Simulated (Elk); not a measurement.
# A self-consistent single point of WSi₂ (P1, 3 atoms in the cell) with Elk

Method: PBE, all-electron FP-LAPW, Elk's shipped species files, LAPW+lo basis in Elk.

Input:

```
tasks
  0

xctype
  20

rgkmax
  7.5

gmaxvr
  14.0

nxoapwlo
  1

stype
  0

swidth
  0.00499791

maxscl
  100

avec
   -3.0330104300    3.0330104300    7.3982777779
    3.0330104300   -3.0330104300    7.3982777779
    3.0330104300    3.0330104300   -7.3982777779

sppath
  'species/'

atoms
  2
  'Si.in'
  2
  0.6647400000  0.6607680000  -0.0004260000    0.0 0.0 0.0
  0.3243440000  0.3352390000  -0.0275600000    0.0 0.0 0.0
  'W.in'
  1
  0.0109160000  0.0039940000  0.0279860000    0.0 0.0 0.0

ngridk
  7 7 9
```

Output (repeated stretches shortened):

```
│ Elk code version 10.2.4 │

All units are atomic (Hartree, Bohr, etc.)

│ Ground-state run starting from atomic densities │

Lattice vectors :
  -3.033010430       3.033010430       7.398277778
   3.033010430      -3.033010430       7.398277778
   3.033010430       3.033010430      -7.398277778

Unit cell volume      :    272.2315352
Brillouin zone volume :   0.9111736936

Muffin-tin inner radius fraction :   0.1000000000E-01

Nuclei treated as point charges

Species :    1 (Si)
 parameters loaded from : Si.in
 name : silicon
 nuclear charge    :   -14.00000000
 electronic charge :    14.00000000
 atomic mass :    51196.73454
 muffin-tin radius :    2.010396278
 number of radial points in muffin-tin :    397
 atomic positions (lattice), magnetic fields (Cartesian) :
   1 :   0.65382400  0.65677400  0.97158800    0.00000000  0.00000000  0.00000000
   2 :   0.31342800  0.33124500  0.94445400    0.00000000  0.00000000  0.00000000

Species :    2 (W)
 parameters loaded from : W.in
 name : tungsten
 nuclear charge    :   -74.00000000
 electronic charge :    74.00000000
 atomic mass :    335119.8190
 muffin-tin radius :    2.558686172
 number of radial points in muffin-tin :    697
 atomic positions (lattice), magnetic fields (Cartesian) :
   1 :   0.00000000  0.00000000  0.00000000    0.00000000  0.00000000  0.00000000

Total number of atoms per unit cell :    3

Spin treatment :
 spin-unpolarised

Number of Bravais lattice symmetries :   16
Number of crystal symmetries         :    1
Crystal has no inversion symmetry
Complex Hermitian eigensolver will be used

k-point grid :      7     7     9
k-point offset :    0.000000000       0.000000000       0.000000000
k-point set is reduced with full crystal symmetry group
Total number of k-points :      441

Muffin-tin radius times maximum |G+k| :    7.500000000
 using average radius
Maximum |G+k| for APW functions       :    3.419723800
Maximum (1/2)|G+k|²                   :    5.847255434
Maximum |G| for potential and density :    14.00000000
 potential will be trimmed for |G| > 2 gkmax
Constant for pseudocharge density :    9
Radial integration step length :    4

G-vector grid sizes :     40    40    40
Number of G-vectors :    12597

Maximum angular momentum used for
 APW functions                      :    8
 outer part of muffin-tin           :    6
 inner part of muffin-tin           :    1

Total nuclear charge    :   -102.0000000
Total core charge       :    66.00000000
Total valence charge    :    36.00000000
Total excess charge     :    0.000000000
Total electronic charge :    102.0000000

Effective Wigner radius, rₛ :   0.8604980366

Number of empty states         :   12
Total number of valence states :   30
Total number of core states    :   66

Total number of local-orbitals :   40

Exchange-correlation functional :     20     0     0
 Perdew-Burke-Ernzerhof, Phys. Rev. Lett. 77, 3865 (1996)
 gradient requirement :    1
 generalised gradient approximation (GGA)

Smearing type :    0
 Gaussian
Smearing width :   0.4997910000E-02
Effective electronic temperature (K) :    1578.215154

Mixing type :    3
 Broyden mixing, J. Phys. A: Math. Gen. 17, L317 (1984)

Kohn-Sham potential initialised from atomic data

│ Self-consistent loop started │
│ Loop number : 1 │
 total energy                :     -16745.1910133
│ Loop number : 2 │
 total energy                :     -16745.5174854
RMS change in Kohn-Sham potential (target) :   0.4889559347     (  0.1000000000E-05)
Absolute change in total energy (target)   :   0.3264720924     (  0.1000000000E-03)
│ Loop number : 3 │
 total energy                :     -16744.8243240
RMS change in Kohn-Sham potential (target) :   0.4633898630     (  0.1000000000E-05)
Absolute change in total energy (target)   :   0.6115433301     (  0.1000000000E-03)
│ Loop number : 4 │
 total energy                :     -16746.6939361
RMS change in Kohn-Sham potential (target) :   0.1864133107     (  0.1000000000E-05)
Absolute change in total energy (target)   :    1.716726195     (  0.1000000000E-03)
│ Loop number : 5 │
 total energy                :     -16746.3171351
RMS change in Kohn-Sham potential (target) :   0.5657169591E-01 (  0.1000000000E-05)
Absolute change in total energy (target)   :   0.5238060711E-01 (  0.1000000000E-03)
│ Loop number : 6 │
 total energy                :     -16746.4544702
RMS change in Kohn-Sham potential (target) :   0.1370945614E-01 (  0.1000000000E-05)
Absolute change in total energy (target)   :   0.1504302722     (  0.1000000000E-03)
│ Loop number : 7 │
 total energy                :     -16746.4422620
RMS change in Kohn-Sham potential (target) :   0.1067756857E-02 (  0.1000000000E-05)
Absolute change in total energy (target)   :   0.2539928462E-01 (  0.1000000000E-03)
│ Loop number : 8 │
 total energy                :     -16746.4328310
RMS change in Kohn-Sham potential (target) :   0.5639406474E-03 (  0.1000000000E-05)
Absolute change in total energy (target)   :   0.3081149625E-02 (  0.1000000000E-03)
│ Loop number : 9 │
 total energy                :     -16746.4250366
RMS change in Kohn-Sham potential (target) :   0.6622594680E-04 (  0.1000000000E-05)
Absolute change in total energy (target)   :   0.8564667271E-02 (  0.1000000000E-03)
│ Loop number : 10 │
 total energy                :     -16746.4250619
RMS change in Kohn-Sham potential (target) :   0.1175212794E-04 (  0.1000000000E-05)
Absolute change in total energy (target)   :   0.2115846957E-02 (  0.1000000000E-03)
│ Loop number : 11 │
 total energy                :     -16746.4267629
RMS change in Kohn-Sham potential (target) :   0.4912546123E-05 (  0.1000000000E-05)
Absolute change in total energy (target)   :   0.1171979413E-02 (  0.1000000000E-03)
│ Loop number : 12 │
 total energy                :     -16746.4262699
RMS change in Kohn-Sham potential (target) :   0.4270596385E-05 (  0.1000000000E-05)
Absolute change in total energy (target)   :   0.1999348206E-03 (  0.1000000000E-03)
│ Loop number : 13 │
 total energy                :     -16746.4264688
RMS change in Kohn-Sham potential (target) :   0.1329171551E-05 (  0.1000000000E-05)
Absolute change in total energy (target)   :   0.1488448179E-03 (  0.1000000000E-03)
│ Loop number : 14 │
 total energy                :     -16746.4265425
RMS change in Kohn-Sham potential (target) :   0.1374688005E-06 (  0.1000000000E-05)
Absolute change in total energy (target)   :   0.1109900513E-03 (  0.1000000000E-03)
│ Loop number : 15 │
 total energy                :     -16746.4265493
RMS change in Kohn-Sham potential (target) :   0.3760582427E-07 (  0.1000000000E-05)
Absolute change in total energy (target)   :   0.3452319652E-04 (  0.1000000000E-03)
Convergence targets achieved

│ Loop number : 16 │

Energies :
 Fermi                       :     0.485844065627
 sum of eigenvalues          :     -10201.0804832
 electron kinetic            :      18795.6539227
 core electron kinetic       :      18144.6203458
 Coulomb                     :     -35174.5584009
 Coulomb potential           :     -28516.7764449
 nuclear-nuclear             :     -1247.99540917
 electron-nuclear            :     -39336.3495385
 Hartree                     :      5409.78654681
 Madelung                    :     -20916.1701784
 xc potential                :     -479.957961028
 exchange                    :     -361.898657301
 correlation                 :     -5.62341506017
 total energy                :     -16746.4265505

Density of states at Fermi energy :    5.329353785
 (states/Hartree/unit cell)

Estimated indirect band gap :   0.1957756496E-02
 from k-point    360 to k-point    311
Estimated direct band gap   :   0.6566292536E-02
 at k-point    229

Charges :
 core                        :    66.00000000
 valence                     :    36.00000000
 interstitial                :    5.845758683
 muffin-tins (core leakage)
  species :    1 (Si)
   atom    1                 :    11.81200659     (  0.3502188023E-02)
   atom    2                 :    11.85143490     (  0.3530037917E-02)
  species :    2 (W)
   atom    1                 :    72.49079982     (  0.6097360128E-06)
 total in muffin-tins        :    96.15424132
 total calculated charge     :    101.9860445
 total charge                :    102.0000000
 error                       :   0.1395546979E-01

│ Self-consistent loop stopped │
```

The run converged in 16 iterations. The count includes the last loop, which Elk runs after its targets are met.

The starting cell has typed, rounded lattice constants, without a prior relaxation at this level. Its atoms were displaced at random from the sites of space group no. 139. Spin-orbit coupling is off. Spin polarisation is off. Values depend on the basis (sphere radii, cutoffs, local orbitals), which need not be converged. The log's line on a gap gives a spacing of levels on this mesh, which the program prints for metals too.

Cost on one core of a shared machine: roughly 5 min.
